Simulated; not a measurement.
## PbO2: strain along the normal

PbO2 (rutile, P4_2/mnm, 14.205 Å³/atom at rest, c along z) under an equal strain ε in the (001) plane with the normal axis free, as in a coherent film. PBEsol in a plane-wave DFT program (PAW, default set), 420 eV, 7×7×10 Γ-centred mesh, Fermi-Dirac smearing 0.05 eV; ions are relaxed within the symmetry of each cell.

Here s stands for strain and y for normal strain.

| strain (%) | normal strain (%) |
|---|---|
| -1.20 | 1.13 |
| -0.60 | 0.55 |
| 0.00 | 0.00 |
| 0.60 | -0.52 |
| 1.20 | -1.01 |
| 3.00 | ? |

Taking a straight line for y over the 5 complete rows: Means: s 0, y 0.030. About the means, the sum of products is -3.2100 and the sum of squares of s is 3.6000; the slope is their ratio. Least squares gives y = 0.030 - 0.8917·s. Residuals (row less fit): 0.030, -0.015, -0.030, -0.015, 0.030; standard error 0.032 (degrees of freedom: 3). The slope, -0.89 ± 0.02, is the elastic response of the normal axis, −2C13/C33.

### Question
What does the fit predict for y at s = 3.00, and how far is the calculated value from it?

### Answer
y = 0.030 - 0.8917 × 3.0 = -2.645%. The calculation gives -2.31%, 0.335% above the prediction (9.7 % of the range of y in the table). The row lies outside the fitted rows, so this is an extrapolation. From the scatter of the fitted rows alone, a prediction at this place has a standard error of 0.062%, so the miss is 5.4 times that.

One order more, fitted to all 11 runs of the series, follows each within 0.01, so the miss is the next term of a smooth law. In a metal these values are sensitive to mesh and smearing; energies are taken to zero smearing, stresses follow the free energy. Rows are the converged runs of the series near zero and its far end; series whose fitted rows scatter by over a few per cent of the range, as at a crossing or softening among them, aren't shown in this form. Most that stay on the fit to the last digits aren't either.
